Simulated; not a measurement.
S on the Si site (S_Si) in silicon: one set of geometries, relaxed with PBE, evaluated (PAW, plane waves to 420 eV, 500 eV under r2SCAN) with PBE, r2SCAN.

Set-up: 216-site cell; 2×2×2 shifted k-points; start: the Si site; charged states image-corrected; energies good to tenths of an eV.

```json
[
 {"quantity": "host gap (eV)", "PBE": "0.61", "r2SCAN": "(withheld)"},
 {"quantity": "ε(+2/+1) above the VBM (eV)", "PBE": "0.12", "r2SCAN": "(withheld)"},
 {"quantity": "ε(+1/0) above the VBM (eV)", "PBE": "0.42", "r2SCAN": "(withheld)"},
 {"quantity": "largest moment on one atom at charge +1 (μB)", "PBE": "0.04", "r2SCAN": "(withheld)"},
 {"quantity": "neutral formation energy against S8 molecule in a box, silicon (eV)", "PBE": "1.26", "r2SCAN": "(withheld)"}
]
```

Task: Given the lower rungs, what does r2SCAN give?

Result: 
- host gap (eV), r2SCAN: 0.79
- ε(+2/+1) above the VBM (eV), r2SCAN: 0.24
- ε(+1/0) above the VBM (eV), r2SCAN: 0.60
- largest moment on one atom at charge +1 (μB), r2SCAN: 0.05
- neutral formation energy against S8 molecule in a box, silicon (eV), r2SCAN: 1.44

The program is a code for electronic structure.
